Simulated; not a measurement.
Adsorption energy and surface dipole of F on the 1x1 (001) surface of tetragonal WSi2 (cut with top plane Si), one in a 2x2 cell, started at the site 'top Si', worked from the runs' numbers; total energies count from the potentials' own zero.

These are r2SCAN, at the PBE geometry (plane waves to 500 eV, PAW) values and carry that method's errors.

Model: 25-atom slab, 6.4 Å thick at the start under the adsorbate (thin: gaps and levels are the slab's own), 5x5x1 mesh, Fermi-Dirac 0.1 eV, dipole correction, single point; on the structure that PBE left under its start's symmetry; no spin, no spin-orbit, no U, no dispersion correction. At the end it is bonded to Si. In PBE it is, or lies within 0.03 eV of, the lowest of the starts that converged; the order may differ at this level.

```tsv
quantity	value
slab with the adsorbate	-94208.765 eV
clean slab, same cell and mesh	-93397.321 eV
reference, ½ F2(g)	-806.853 eV
area of the cell	41.71 Å²
change of the step from the bottom to the top vacuum level	0.570 eV
```

Problem. What is the adsorption energy against this reference?

Solution. E(slab + adsorbate) − E(slab) − E(reference) = -4.59 eV, so in this state the adsorbate is more stable than in the reference, at a coverage of 2.40 a nm².

Problem. What dipole does adsorption add to the slab along the outward normal (Helmholtz relation, ε₀ = 0.005526 e/(V·Å))?

Solution. p = −ε₀·A·ΔV = -0.131 e·Å = -0.63 D; its negative end points to the vacuum, which raises the vacuum level.
